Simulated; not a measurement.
Consider a periodic stack without vacuum, zinc-blende GaAs (0 0 1) on cubic SrTiO3 (0 0 1) (film strained to the substrate, started from cuts of the bulks and a machine-learned relaxation; slabs Sr4O10Ti3 and As4Ga4, which can lie off the formulas): substrate slab Sr4O10Ti3, film As4Ga4, surface cells [[0, 1], [-1, 0]] and [[1, 0], [1, 1]], film strained by -3.1 and -3.1 %, outermost planes OSr/OSr and As/Ga as cut, which need not be the usual terminations and can put a slab off its formula. Its start:

```xyz
25
Lattice="3.9368 0.0000 0.0085 0.0000 3.9368 0.0801 1.6979 0.5350 27.5572" Properties=species:S:1:pos:R:3 pbc="T T T"
Sr     3.9768     0.4826     1.3357
O      2.0270     2.3779     1.0308
Sr     3.9729     0.3508     5.2941
Ti     2.0095     2.3850     3.2477
O      3.9814     2.3926     3.0984
O      2.0122     0.4100     3.0546
O      2.0093     2.3265     5.0832
Sr     3.9652     0.2818     9.3338
Ti     2.0000     2.2783     7.3068
O      3.9693     2.2706     7.1170
O      1.9997     0.3062     7.0684
O      1.9969     2.2339     9.1381
Sr     3.9521     0.2727    13.3088
Ti     1.9916     2.2288    11.3672
O      3.9619     2.2031    11.1883
O      1.9935     0.2356    11.1404
O      1.9906     2.1475    13.1777
As     3.9939     1.9228    19.2020
As     1.9583     3.8634    16.1544
As     3.9785     1.2271    25.1812
As     2.0154     3.6690    22.2336
Ga     3.9887     3.8692    20.7321
Ga     2.0416     1.8701    17.6202
Ga     3.6723     3.1084    26.7106
Ga     2.0152     1.6515    23.6625
```

The start was prepared with a machine-learned potential, and the result is one local minimum, with the in-plane cell held and forces under 0.04 eV/Å; the film can end far from its bulk form.

Method: PBE (plane waves to 420 eV, PAW). Scalar-relativistic, without spin–orbit coupling; the runs are not spin-polarised; PBE gaps are too small against experiment. Its k-point mesh 6×6×1, Fermi–Dirac width 0.05 eV.

Q: Predict the relaxed interface.

A: The interface area is 15.5 Å². The period is 26.96 Å, the heights between the nearest atoms of the two slabs at the two interfaces comes out as 2.76 and 1.89 Å and the Ga–Sr contacts across the interfaces within 1.22 times the sum of covalent radii is 4, mean 3.63 Å. The As–Sr contacts across the interfaces within 1.22 times the sum of covalent radii comes out as 3, mean 3.35 Å and the Ga–O contacts across the interfaces within 1.22 times the sum of covalent radii comes out as 1, mean 1.90 Å. The two interfaces is unlike, so that offsets are their mean.
